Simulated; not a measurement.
**I4mm Co5Ge7, pressure series**

Take Co5Ge7 (space group I4mm, No. 107; non-magnetic; a known phase of the Co–Ge system) as the base.

```
Co5Ge7
1.0
   -3.81969     3.81969     2.90204
    3.81969    -3.81969     2.90204
    3.81969     3.81969    -2.90204
Ge Co
7 5
Cartesian
  1.64056  -1.64056   2.86662
  2.17913   2.17913  -0.03542
 -1.64056   1.64056   2.86662
  1.64056   1.64056   2.86662
  3.81969   0.00000   0.46016
  0.00000   3.81969   0.46016
  0.00000   0.00000   0.58468
  1.97277   3.81969   1.86117
  3.81969  -1.97277   1.86117
 -1.97277   3.81969   1.86117
  3.81969   1.97277   1.86117
  0.00000   0.00000   2.88127
```

Cell and atoms are relaxed at each pressure.

Levels (PAW): PBE (420 eV, without spin-orbit coupling); PBEsol (420 eV, no SOC).

The base cell above is that of PBE; each level relaxes its own structures.

```
case              lattice parameter a, PBE  lattice parameter a, PBEsol
----------------  ------------------------  ---------------------------
pressure −2 GPa                   767.5 pm                     756.4 pm
pressure −1 GPa                   765.7 pm                     754.8 pm
pressure 0.3 GPa                  763.4 pm                     752.9 pm
pressure 0.7 GPa                  762.8 pm                     752.3 pm
pressure 1.5 GPa                  761.4 pm                     751.2 pm
pressure 3 GPa                    759.1 pm                     749.1 pm
pressure 5 GPa                    756.1 pm                     746.5 pm
pressure 7.5 GPa                  752.7 pm                     743.6 pm
pressure 10 GPa                   749.4 pm                     740.7 pm
```

PBE lies above PBEsol in every row, by 8.7 pm to 11.1 pm. They put the cases in the same order.

Load acts through the strain it causes; cell and atoms are relaxed under it. Whether these cells are dynamically stable was not tested. Competing high-pressure phases were not computed. Seeded moments were not kept for the base. The final runs are not spin-polarised. An odd electron count without spin: Co5Ge7.
